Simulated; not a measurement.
Consider the energy of the planar defects of cell A: its excess over the perfect crystal divided by two times its cross-section, so a mean of the two. Reaction: 32 Al (fcc) → cell A.

Cell A: a periodic cell of Al (fcc, Fm-3m) with two planar defects parallel to (210), composition Al32, 18.3 Å² in cross-section and 30.2 Å long, its in-plane vectors held at the host's; spin state with PBE: run without spin, k-point mesh 10×8×2.
```yaml
crystal:
  lattice:
    - [4.04111, 0.00000, 0.00000]
    - [2.02056, 4.51810, 0.00000]
    - [0.00000, 0.00000, 30.17091]
  atoms:
    - { symbol: Al, position: [0.86836, 0.24980, 0.03020] }
    - { symbol: Al, position: [0.47307, 0.05105, 0.08964] }
    - { symbol: Al, position: [0.58789, 0.85336, 0.99956] }
    - { symbol: Al, position: [0.18203, 0.64940, 0.05771] }
    - { symbol: Al, position: [0.07610, 0.84809, 0.14919] }
    - { symbol: Al, position: [0.67421, 0.65021, 0.20989] }
    - { symbol: Al, position: [0.77595, 0.44945, 0.11969] }
    - { symbol: Al, position: [0.37660, 0.24868, 0.17977] }
    - { symbol: Al, position: [0.27340, 0.45132, 0.27039] }
    - { symbol: Al, position: [0.87405, 0.25055, 0.33046] }
    - { symbol: Al, position: [0.97579, 0.04979, 0.24027] }
    - { symbol: Al, position: [0.57390, 0.85191, 0.30097] }
    - { symbol: Al, position: [0.46797, 0.05060, 0.39244] }
    - { symbol: Al, position: [0.06211, 0.84664, 0.45059] }
    - { symbol: Al, position: [0.17693, 0.64895, 0.36051] }
    - { symbol: Al, position: [0.78164, 0.45020, 0.41996] }
    - { symbol: Al, position: [0.36836, 0.74980, 0.91996] }
    - { symbol: Al, position: [0.97307, 0.55105, 0.86051] }
    - { symbol: Al, position: [0.08789, 0.35336, 0.95059] }
    - { symbol: Al, position: [0.68203, 0.14940, 0.89244] }
    - { symbol: Al, position: [0.57610, 0.34809, 0.80097] }
    - { symbol: Al, position: [0.17421, 0.15021, 0.74027] }
    - { symbol: Al, position: [0.27595, 0.94945, 0.83046] }
    - { symbol: Al, position: [0.87660, 0.74868, 0.77039] }
    - { symbol: Al, position: [0.77340, 0.95132, 0.67977] }
    - { symbol: Al, position: [0.37405, 0.75055, 0.61969] }
    - { symbol: Al, position: [0.47579, 0.54979, 0.70989] }
    - { symbol: Al, position: [0.07390, 0.35191, 0.64919] }
    - { symbol: Al, position: [0.96797, 0.55060, 0.55771] }
    - { symbol: Al, position: [0.56211, 0.34664, 0.49956] }
    - { symbol: Al, position: [0.67693, 0.14895, 0.58964] }
    - { symbol: Al, position: [0.28164, 0.95020, 0.53020] }
```

Reference: Al (fcc, Fm-3m), 1 atom in the cell, the relaxed perfect crystal repeated, atoms not moved again, k-point mesh 10×8×39 on the run's own vectors.

Plane-wave PAW calculations with the program, its default PAW set, cutoff 420 eV, 500 eV for r2SCAN. The structures are at rest with PBE, within the held lattices; other levels are single points on them. Neutral cells; Fermi-Dirac smearing of at most 0.10 eV in the solids, energies taken to zero width. The lattices are those relaxed with PBE, so at other levels the solids can be strained, which adds to the spread. Larger cells are relaxed from a start prepared with the learned potential CHGNet, on a coarser mesh till forces fall under 0.03 eV/Å, which some starts already meet. A dispersion term (D3(BJ), or D4 for r2SCAN) was computed beside these levels and is taken off wherever the name lacks it. Nuclei at rest; no vibrational terms. The structures are the rest points that the relaxations reached, not proven lowest. Values are for these cell sizes. The meshes may leave some tens of mJ/m² unsettled. Cell A has symmetry P2₁/c within 0.02 Å and got no random move, so less symmetric positions, which may lie lower, weren't tried. Values are rounded to 10 mJ/m².

Question: Estimate the value that PBE returns for this input.

Answer: 580 mJ/m², for 32 Al (fcc) → cell A.

Question: What do the other levels give, and how wide is the spread?

Answer: 
| Level | value (mJ/m²) | less PBE |
|---|---|---|
| r2SCAN | 750 | 170 |

The levels shown span 170 mJ/m², from PBE (580) to r2SCAN (750).
